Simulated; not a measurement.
Consider interstitial Li in Nb2O5 (C2/c), charge state +1. The step: a direct jump of one Li atom; the atom moves 1.29 Å along (0.06, 0.00, -0.16) of the unit cell; the moving atom starts with neighbours O at 1.96, 2 O at 1.97, O at 2.08, O at 2.35, O at 2.50 Å and ends with O at 1.96, 2 O at 1.97, O at 2.08, O at 2.35, O at 2.50 Å. DFT values are from the program (plane-wave PAW, 420 eV unless said) in a cell of 112 host sites, spin-restricted, static, with no finite-size correction. The charge state is imposed; whether it is stable for some Fermi level was not computed. Sites that were not tried may lie lower. For the PBE band: the saddle point's order was not checked, and it lies on a symmetry element of the cell, where a band can be held.

```csv
Level,Forward barrier (eV),Cost of the band or of the saddle's single point
"CHGNet universal potential (has no charge state), its own band",0.08,-
"PBE, the Γ point alone, band relaxed",0.08,roughly 40 core-minutes
"PBE, a 2×2×2 k-point mesh shifted by half a step, same geometries",0.08,very roughly 16 core-minutes
"r2SCAN at 500 eV, the Γ point alone, same geometries",0.09,around 4 core-minutes (rough)
```

The program is a code for electronic structure.
